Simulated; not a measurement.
Input and output of a self-consistent single point for Y₂O₃ (Ia-3, 40 atoms in the cell) (unnamed code).

Method of the run: PBE, PAW files (plane waves; the unnamed code).

```yaml
crystal:
  lattice:
    - [-5.23173, 5.23173, 5.23173]
    - [5.23173, -5.23173, 5.23173]
    - [5.23173, 5.23173, -5.23173]
  atoms:
    - { symbol: Y, position: [0.50000, 0.50000, 0.50000] }
    - { symbol: Y, position: [0.50000, 0.00000, 0.00000] }
    - { symbol: Y, position: [0.00000, 0.00000, 0.50000] }
    - { symbol: Y, position: [0.00000, 0.50000, 0.00000] }
    - { symbol: Y, position: [0.25000, 0.71650, 0.46650] }
    - { symbol: Y, position: [0.75000, 0.78350, 0.03350] }
    - { symbol: Y, position: [0.46650, 0.25000, 0.71650] }
    - { symbol: Y, position: [0.03350, 0.75000, 0.78350] }
    - { symbol: Y, position: [0.71650, 0.46650, 0.25000] }
    - { symbol: Y, position: [0.78350, 0.03350, 0.75000] }
    - { symbol: Y, position: [0.75000, 0.28350, 0.53350] }
    - { symbol: Y, position: [0.25000, 0.21650, 0.96650] }
    - { symbol: Y, position: [0.53350, 0.75000, 0.28350] }
    - { symbol: Y, position: [0.96650, 0.25000, 0.21650] }
    - { symbol: Y, position: [0.28350, 0.53350, 0.75000] }
    - { symbol: Y, position: [0.21650, 0.96650, 0.25000] }
    - { symbol: O, position: [0.53610, 0.77370, 0.54340] }
    - { symbol: O, position: [0.73030, 0.99270, 0.95660] }
    - { symbol: O, position: [0.76970, 0.72630, 0.26240] }
    - { symbol: O, position: [0.96390, 0.50730, 0.23760] }
    - { symbol: O, position: [0.54340, 0.53610, 0.77370] }
    - { symbol: O, position: [0.95660, 0.73030, 0.99270] }
    - { symbol: O, position: [0.26240, 0.76970, 0.72630] }
    - { symbol: O, position: [0.23760, 0.96390, 0.50730] }
    - { symbol: O, position: [0.77370, 0.54340, 0.53610] }
    - { symbol: O, position: [0.99270, 0.95660, 0.73030] }
    - { symbol: O, position: [0.72630, 0.26240, 0.76970] }
    - { symbol: O, position: [0.50730, 0.23760, 0.96390] }
    - { symbol: O, position: [0.46390, 0.22630, 0.45660] }
    - { symbol: O, position: [0.26970, 0.00730, 0.04340] }
    - { symbol: O, position: [0.23030, 0.27370, 0.73760] }
    - { symbol: O, position: [0.03610, 0.49270, 0.76240] }
    - { symbol: O, position: [0.45660, 0.46390, 0.22630] }
    - { symbol: O, position: [0.04340, 0.26970, 0.00730] }
    - { symbol: O, position: [0.73760, 0.23030, 0.27370] }
    - { symbol: O, position: [0.76240, 0.03610, 0.49270] }
    - { symbol: O, position: [0.22630, 0.45660, 0.46390] }
    - { symbol: O, position: [0.00730, 0.04340, 0.26970] }
    - { symbol: O, position: [0.27370, 0.73760, 0.23030] }
    - { symbol: O, position: [0.49270, 0.76240, 0.03610] }
```

Reference input (self-consistent single point, DFT, revPBE, plane waves, PAW files made with PBE): kpoints.mp_grid.grid = 3 3 3; hamiltonian.xc = revpbe; hamiltonian.pseudopotentials = {kind: paw} (the program's default PAW files); scf.occupations.method = gaussian; scf.occupations.width = 0.1 eV. This run's input differs from it in these lines:

Unnamed-code input:
```diff
@@ -50,3 +50,3 @@
 hamiltonian:
-  xc: revpbe
+  xc: pbe
   pseudopotentials: { paw: { folder: ./paw }, kind: paw }
```

The program printed (abridged):

```
SCF iter   1: F=—  HF=-75284.186074 eV  |F-HF|=—  |Δ(HF+E_count)|=         —  Δρ=4.79e-2  dr2=1.79e1  ethr=3.10e-3  ⟨swp⟩=6.0  Hψ=2839  notcnv=0
all-band conjugate gradients solve this SCF's bands
preconditioner: auto → Resta (q_TF=auto, 2.476 Å⁻¹)
SCF iter   2: F=—  HF=-75281.327975 eV  |F-HF|=—  |Δ(HF+E_count)|=    2.86e0  Δρ=2.84e-2  dr2=6.16e0  ethr=3.10e-3  ⟨swp⟩=4.0  Hψ=1576  notcnv=0  defer=137
   [... lines left out ...]
SCF iter   6: F=—  HF=-75280.476563 eV  |F-HF|=—  |Δ(HF+E_count)|=   8.37e-3  Δρ=1.21e-4  dr2=8.86e-5  ethr=1.37e-6  ⟨swp⟩=2.0  Hψ=1243  notcnv=0  defer=137
SCF iter   7: F=—  HF=-75280.475164 eV  |F-HF|=—  |Δ(HF+E_count)|=   1.40e-3  Δρ=2.01e-5  dr2=3.14e-6  ethr=2.77e-8  ⟨swp⟩=2.0  Hψ=1340  notcnv=0  defer=137
SCF iter   8: F=—  HF=-75280.475170 eV  |F-HF|=—  |Δ(HF+E_count)|=   5.94e-6  Δρ=4.62e-6  dr2=2.26e-7  ethr=9.80e-10  ⟨swp⟩=2.0  Hψ=1213  notcnv=0  defer=137
SCF iter   9: F=-75280.475170 eV  HF=-75280.475170 eV  |F-HF|=1.62e-8  |Δ(HF+E_count)|=   2.36e-7  Δρ=1.29e-6  dr2=8.85e-9  ethr=3.13e-11  ⟨swp⟩=13.2  Hψ=4002  notcnv=0
SCF 1 converged in 9 iterations: F = -75280.475170 eV  dr2 = 8.85e-9
Free energy (F): -75280.475170 eV
Internal energy: -75280.475170 eV  (E = F + TS)
E sigma→0 (E₀):  -75280.475170 eV
Fermi energy:    10.662333 eV
--- Forces (eV/Å), atoms counted from 1 ---
  atom   1  Y      0.00000000    -0.00000000    -0.00000000
  atom   2  Y      0.00000000     0.00000000     0.00000000
  atom   3  Y      0.00000000    -0.00000000     0.00000000
  atom   4  Y      0.00000000    -0.00000000     0.00000000
  atom   5  Y     -0.11500155     0.00000000     0.00000000
   [... 31 lines left out ...]
  atom  37  O     -0.02918611     0.46321047     0.04465995
  atom  38  O      0.02918611     0.46321047    -0.04465995
  atom  39  O     -0.02918611    -0.46321047    -0.04465995
  atom  40  O      0.02918611    -0.46321047     0.04465995
--- Stress (GPa, compression-positive) ---
        9.004793      -0.000000       0.000000
       -0.000000       9.004793       0.000000
       -0.000000       0.000000       9.004793
  P = ⅓ Tr σ = 9.0048 GPa (90.048 kbar)
  The stress holds the Pulay correction. Without it, at fixed plane waves, as pw.x and ABINIT print it: P = 8.7240 GPa
```

The run converged in 9 iterations. Against the reference run the pressure goes from 11.61 to 9.00 GPa, the largest force moves little (0.472 to 0.466 eV/Å) and the gap on the mesh goes from 4.480 to 4.341 eV.

The starting cell was generated: these elements placed on a structure prototype, without a prior relaxation; it need not be a known phase or ordering of this composition. Its lattice was rescaled by a random factor within 2.5 % of one. With a pressure of about 9 GPa the cell is away from its equilibrium volume at this level. The unnamed code's pressure includes its estimate of the finite-basis (Pulay) stress.

Cost on one core of a shared machine: roughly 30 s.
